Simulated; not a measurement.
L1₂ (Cu3Au-type) Pd₃Fe was calculated with r²SCANh (plane waves, PAW).

Output (set-up and result lines):

```
WARN output.stress: scf.exx.energy_threshold = 1e-6 eV is looser than the 4e-8 eV advised for a stress under a hybrid functional (1e-8 eV for each atom of the …
Crystal: 4 atoms, lattice volume = 60.229 Å³
Basis set: ecut = 520 eV, 1647 PW (Γ), exchange–correlation on 90×90×90 points (27 copies of the dense FFT grid, shifted against one another)
Bands: 44, of which v1, the nominal top of the filled ones, is band 35 counted from 1 (34 counted from 0)
Symmetry: 48 space group operations
Space group: Pm-3m (ITA 221), of the structure as read, at distance tolerance 3.9e-5 Å
k-points: 35 of 512
Initial density: superposition of atomic densities (chi_scale 0.1, normalization cell)
Functional: x = r2scan, c = r2scan; τ floored in thin density (d = 2e-4 eV/Å³), warm-up for x = 0.9 r2scan + 0.1 exact, c = r2scan; τ floored in thin density (d = 2e-4 eV/Å³)
spin=Collinear: Kerker preconditioning applied to the charge; magnetization (m = ρ↑ − ρ↓) channel mixes plain (no charge-response kernel on spin).
SCF 1 converged in 21 iterations: F = -25443.708296 eV  dr2 = 1.49e-11
Crystal: 4 atoms, lattice volume = 60.229 Å³
Initial density: handed on by an earlier stage of this run
Functional: x = 0.9 r2scan + 0.1 exact, c = r2scan; τ floored in thin density (d = 2e-4 eV/Å³)
spin=Collinear: Kerker preconditioning applied to the charge; magnetization (m = ρ↑ − ρ↓) channel mixes plain (no charge-response kernel on spin).
Crystal: 4 atoms, lattice volume = 60.229 Å³
spin=Collinear: Kerker preconditioning applied to the charge; magnetization (m = ρ↑ − ρ↓) channel mixes plain (no charge-response kernel on spin).
SCF 3 converged in 16 iterations: F = -25441.499946 eV  dr2 = 2.53e-10
Magnetization: 4.5712 μB (37.2856 up, 32.7144 down)
Free energy (F): -25441.499947 eV
Internal energy: -25441.489932 eV  (E = F + TS)
E sigma→0 (E₀):  -25441.494940 eV
Fermi energy:    17.914102 eV
--- Forces (eV/Å), atoms counted from 1 ---
  atom   1  Fe    -0.00000000     0.00000000    -0.00000000
  atom   2  Pd     0.00000000     0.00000000     0.00000000
  atom   3  Pd     0.00000000    -0.00000000    -0.00000000
  atom   4  Pd    -0.00000000    -0.00000000    -0.00000000
--- Stress (GPa, compression-positive) ---
       -7.886743       0.000000       0.000000
        0.000000      -7.886743       0.000000
        0.000000       0.000000      -7.886743
  P = ⅓ Tr σ = -7.8867 GPa (-78.867 kbar)
```

### Question
Write an input file that could have produced this run (the log leaves some choices open).

### Answer
This is not unique; one that fits is 
Input:
```yaml
crystal:
  lattice:
    - [3.9198417576, 0.0, 0.0]
    - [0.0, 3.9198417576, 0.0]
    - [0.0, 0.0, 3.9198417576]
  atoms:
    - { symbol: Fe, position: [0.0, 0.0, 0.0], spin: 3.0 }
    - { symbol: Pd, position: [0.0, 0.5, 0.5], spin: 0.0 }
    - { symbol: Pd, position: [0.5, 0.0, 0.5], spin: 0.0 }
    - { symbol: Pd, position: [0.5, 0.5, 0.0], spin: 0.0 }
basis:
  ecutwfc: 520
  ecutrho_ratio: 4
  xc_grid: 3
kpoints:
  mp_grid: { grid: [8, 8, 8] }
hamiltonian:
  xc: r2scanh
  dispersion: none
  pseudopotentials: { kind: paw }
scf:
  occupations: { method: fermi_dirac, width: 0.05 }
  convergence: { dr2_threshold: 0.0000000004 }
output:
  forces: true
  stress: true
  eigenvalues: true
magnetization:
  spin_polarized: true
```

The cell is one volume of an energy–volume scan, off the minimum.

The PAW data were made under PBE.

Computing time: about 15 core-minutes (a rough figure).

The program is a quantum-chemistry and plane-wave code.
